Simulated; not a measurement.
Cells marked so need not be the phases stable at ambient conditions, and some may be hypothetical.

No gap correction and no spin-orbit coupling; mid-gap values are interpolated between computed energies.

A. Cs3TlF6 (I4/mmm, not sure to be the ambient phase, 10 atoms a cell, 24.3 Å³ an atom), along the normal of (101)
B. CsAlF4 (P-62m, not sure to be the ambient phase, 18 atoms a cell, 15.9 Å³ an atom), along the normal of (100)
C. Mg(AlS$_{2}$)$_{2}$ (R-3m, not sure to be the ambient phase, 7 atoms a cell, 20.2 Å³ an atom), along the normal of (101)

Question: Order them by mid-gap decay constant of the slowest evanescent state (lowest first) at the level r2SCAN run with an electronic-structure code.

Answer: C (0.24 1/Å), A (0.43 1/Å), B (0.54 1/Å)
